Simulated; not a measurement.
The reference is TaN in the rock salt structure (space group Fm-3m, No. 225; a = 4.396 Å).

The other end (x = 1) is VN in the rock salt structure (space group Fm-3m, No. 225; ferromagnetic): 8.65 Å³/atom, gap zero.

Computed with plane-wave PAW DFT at the r2SCAN level (unnamed code 500 eV), no SOC, earlier PAW set.

Before the change:

The magnetic state is not spin-polarised. The shortest interatomic distance comes out as 2.198 Å.

One thing is altered: a fraction x = 0.25 of the Ta sites is given to V, ordered in a cell of 8 atoms (starting symmetry P4/mmm) and fully relaxed.

Tabulated Pauling electronegativity and covalent radius: Ta 1.50, 1.70 Å; V 1.63, 1.53 Å.

Starting cell:

```yaml
crystal:
  lattice:
    - [0.00000, -2.16338, -2.16338]
    - [0.00000, -2.16338, 2.16338]
    - [-8.65351, 0.00000, 0.00000]
  atoms:
    - { symbol: N, position: [0.00000, 0.00000, 0.00000] }
    - { symbol: N, position: [0.50000, 0.50000, 0.75000] }
    - { symbol: N, position: [0.00000, 0.00000, 0.50000] }
    - { symbol: N, position: [0.50000, 0.50000, 0.25000] }
    - { symbol: Ta, position: [0.00000, 0.00000, 0.75000] }
    - { symbol: Ta, position: [0.50000, 0.50000, 0.50000] }
    - { symbol: Ta, position: [0.00000, 0.00000, 0.25000] }
    - { symbol: V, position: [0.50000, 0.50000, 0.00000] }
```

Question: What happens to the magnetic state?

Answer: The magnetic state goes from not spin-polarised to ferromagnetic.

Question: What happens to the mixing energy?

Answer: The mixing energy is -0.07 eV/atom (to 0.01 eV only: unlike meshes or grids).

Question: How does this affect the shortest interatomic distance?

Answer: The shortest interatomic distance decreases by 0.104 Å to 2.094 Å.

The magnetic state is the one reached from the starting moments; the real material's order can differ, and small cells can't hold many antiferromagnetic ones. Each cell is one ordered arrangement of few atoms, which overstates ordering effects compared with a random alloy. Whether these cells are dynamically stable was not tested. r2SCAN tends to overstate magnetism in metals, so the ferromagnetism found here may be the functional's. Spin-polarised in the final run: Ta3VN4 and VN; the other runs are not. This is not the structure that TaN has at room temperature and ambient pressure.
